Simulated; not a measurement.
The reference is Cu3SbS4 (space group I-42m, No. 121; a = 5.340 Å, c = 10.635 Å). Axes: x, y, z lie along a, b, c of the conventional cell.

Method: DFT with PBEsol, PAW potentials and a 420 eV plane-wave cutoff, without spin-orbit coupling.

For the base:

* **Pressure**: 0.0 GPa
* **Shortest interatomic distance**: 2.260 Å
* **Band gap**: zero

Now apply this change: the cell is compressed by 2.25 % along z with no lateral relaxation; the atoms relax in the strained cell.

### Question
Estimate the effect on the pressure.

### Answer
The pressure (mean of the normal stresses, compression positive) goes from zero to 1.9 GPa.

### Question
Estimate the effect on the shortest interatomic distance.

### Answer
The shortest interatomic distance decreases by 0.017 Å to 2.243 Å.

### Question
What happens to the energy relative to the base?

### Answer
The energy rises by 3.2 meV/atom.

### Question
Predict the new band gap.

### Answer
The band gap is still zero.

Both cells were run on a 12×12×12 k-mesh. Spin-orbit coupling, missing from the scalar runs, can matter with Sb. Stability against distortions was not tested. The final runs are not spin-polarised. A zero or small gap of Cu3SbS4 can be the functional's error rather than a property of the material.
